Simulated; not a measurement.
The reference is NbAs in the CsCl type structure (space group Pm-3m, No. 221; a = 3.181 Å; a hypothetical phase, not in the database extracts checked; relaxed with 0.1 eV smearing). Axes: x, y, z lie along the cube axes.

Method: PBEsol (PAW, spin-orbit coupling left out).

Base values:

| Item | Result |
|---|---|
| Shortest interatomic distance | 2.755 Å |

Perturbation: the cell is stretched by 5.47 % along y with no lateral relaxation; the atoms relax in the strained cell.

### Question
What happens to the energy relative to the base?

### Answer
The energy increases by 46 meV/atom.

### Question
Predict the new stress.

### Answer
The stress (xx, yy, zz, yz, xz, xy; compression positive) comes out as (-4.8, -15.9, -4.8, 0.0, 0.0, 0.0) GPa.

### Question
What happens to the shortest interatomic distance?

### Answer
The shortest interatomic distance grows by 0.051 Å to 2.806 Å.

No phonon test of stability was made. The final runs are not spin-polarised.
